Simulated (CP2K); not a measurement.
Input and output of a relaxation of cell and atoms for N2 (P6_3/mmc, 4 atoms in the cell) (CP2K).

Method: LDA (Pade form), GPW, DZVP-MOLOPT-SR-GTH basis, GTH-PADE potentials (GTH_POTENTIALS) in CP2K.

```yaml
crystal:
  lattice:
    - [4.16723, 0.00000, 0.00000]
    - [-2.08361, 3.60893, 0.00000]
    - [0.00000, 0.00000, 7.00600]
  atoms:
    - { symbol: N, position: [0.33333, 0.66667, 0.32893] }
    - { symbol: N, position: [0.66667, 0.33333, 0.67107] }
    - { symbol: N, position: [0.66667, 0.33333, 0.82893] }
    - { symbol: N, position: [0.33333, 0.66667, 0.17107] }
```

Reference input (self-consistent single point, DFT LDA (Pade form), GPW, DZVP-MOLOPT-SR-GTH basis, GTH-PADE potentials (GTH_POTENTIALS)): CUTOFF = 400 Ry; REL_CUTOFF = 40 Ry; KPOINTS/SCHEME = MONKHORST-PACK 5 5 3; XC_FUNCTIONAL = PADE; N/BASIS_SET = DZVP-MOLOPT-SR-GTH; N/POTENTIAL = GTH-PADE-q5; METHOD = GPW; EPS_DEFAULT = 1e-10; NGRIDS = 5; SCF_GUESS = ATOMIC; EPS_SCF = 1e-07; MAX_SCF = 100. This run's input differs from it in these lines:

```diff
@@ -2,3 +2,3 @@
   PROJECT scf
-  RUN_TYPE ENERGY_FORCE
+  RUN_TYPE CELL_OPT
   PRINT_LEVEL LOW
@@ -14,2 +14,3 @@
       EPS_DEFAULT 1E-10
+      EXTRAPOLATION USE_GUESS
     &END QS
@@ -82,2 +83,20 @@
 &END FORCE_EVAL
+&MOTION
+  &CELL_OPT
+    OPTIMIZER BFGS
+    MAX_ITER 60
+    MAX_FORCE 4E-4
+    RMS_FORCE 3E-4
+    EXTERNAL_PRESSURE [GPa] 0
+    PRESSURE_TOLERANCE [bar] 200
+  &END CELL_OPT
+  &PRINT
+    &CELL ON
+    &END CELL
+    &RESTART OFF
+    &END RESTART
+    &RESTART_HISTORY OFF
+    &END RESTART_HISTORY
+  &END PRINT
+&END MOTION
```

Log, with long lists cut:

```
 SCF WAVEFUNCTION OPTIMIZATION

  Step     Update method      Time    Convergence         Total energy    Change
     1 NoMix/Diag. 0.20E+00      -     0.82730016       -39.2428050224 -3.92E+01
     2 Broy./Diag. 0.20E+00      -     0.03159897       -38.1811313327  1.06E+00
     3 Broy./Diag. 0.20E+00      -     0.08840711       -39.3424047228 -1.16E+00
     4 Broy./Diag. 0.20E+00      -     0.00979057       -39.9936500773 -6.51E-01
     5 Broy./Diag. 0.20E+00      -     0.00755131       -39.8004553660  1.93E-01
     6 Broy./Diag. 0.20E+00      -     0.00007651       -39.7453070342  5.51E-02
   [... 2 lines left out ...]
     9 Broy./Diag. 0.20E+00      -     0.00001926       -39.7460343080 -2.30E-04
    10 Broy./Diag. 0.20E+00      -     0.00000118       -39.7460415532 -7.25E-06
    11 Broy./Diag. 0.20E+00      -     0.00000142       -39.7460646863 -2.31E-05
    12 Broy./Diag. 0.20E+00      -     0.00000003       -39.7460651189 -4.33E-07
  *** SCF run converged in    12 steps ***

  Overlap energy of the core charge distribution:               0.00000768897043
  Self energy of the core charge distribution:                -97.55015661874408
  Core Hamiltonian energy:                                     27.91623827392574
  Hartree energy:                                              39.46462994718964
  Exchange-correlation energy:                                 -9.57678441021207

  Total energy:                                               -39.74606511887034

 ENERGY| Total FORCE_EVAL ( QS ) energy [hartree]            -39.746063309194227

 FORCES| Atomic forces [hartree/bohr]
 FORCES|   Atom     x               y               z               |f|
 FORCES|      1  8.24645782E-09 -4.76481623E-09  2.41675112E-02   2.41675112E-02
   [... lines left out ...]
  Total energy:                                               -39.74480980907141
 OPT| Pressure deviation [bar]                                 -32540.1861176905
 OPT| Pressure tolerance [bar]                                    200.0000000000
 OPT| Pressure is converged                                                   NO
  Total energy:                                               -39.74964967337291
 OPT| Pressure deviation [bar]                                    -61.9095136374
 OPT| Pressure tolerance [bar]                                    200.0000000000
 OPT| Pressure is converged                                                  YES
 ***                    GEOMETRY OPTIMIZATION COMPLETED                      ***
   [... lines left out ...]
  Core Hamiltonian energy:                                     27.89828168535774
  Hartree energy:                                              39.48803853848550
  Exchange-correlation energy:                                 -9.58581969986825

  Total energy:                                               -39.74964967337291

 ENERGY| Total FORCE_EVAL ( QS ) energy [hartree]            -39.749649673372915
```

The run converged. 

Summary of the result:
- Free energy E − TS: -1081.6431 eV
- Top of the valence band (on the code's own zero): -4.67 eV
- Gap on the k-point mesh: 6.28 eV
- Pressure: -0.01 GPa
- Largest force (vector length): 0.004 eV/Å
- Final cell: a = 3.413 Å, b = 3.448 Å, c = 7.001 Å, α = 90.00°, β = 89.90°, γ = 120.30°
- Final volume per atom: 17.78 Å³
- Relaxation steps: 46

The starting cell comes from a database of computed structures (which also holds hypothetical and non-ambient phases and stackings), without a prior relaxation at this level. It is an ordered model with all N2 molecules along c, and they stay nearly so in the relaxation; in the real hexagonal phase (β-N2) their orientations are disordered. Symmetry was not imposed on the cell, and small shear stresses remain at the end, so the slight departure from a hexagonal cell shouldn't be read as a real distortion. Values carry the incompleteness of an atom-centred basis.

Cost on one core of a shared machine: roughly 6 min.
